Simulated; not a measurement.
How the band gap of HfS3 (P2₁/m, No. 11, 8 atoms in the cell) moves with the method

No measured value is used here.

```json
[
 {"level (code)": "LDA", "value (eV)": "0.83"},
 {"level (code)": "PBEsol", "value (eV)": "[?]"},
 {"level (code)": "r²SCAN+SOC", "value (eV)": "1.36 (indirect)"},
 {"level (code)": "HSE06+SOC", "value (eV)": "1.88 (indirect)"},
 {"level (code)": "PBE0", "value (eV)": "2.58"}
]
```

Problem. Complete the blanks.

Solution. 
- PBEsol, value (eV): 0.88

Computed values are for a static lattice. Spin–orbit coupling is included only where a level's name says +SOC; with heavier elements it mostly lowers gaps and can invert bands.  Values are at the PBEsol cell. Cutoffs and k meshes differ between the levels. The program's density-functional and Hartree–Fock values are scalar-relativistic unless marked +SOC, with PAW data made under PBE.
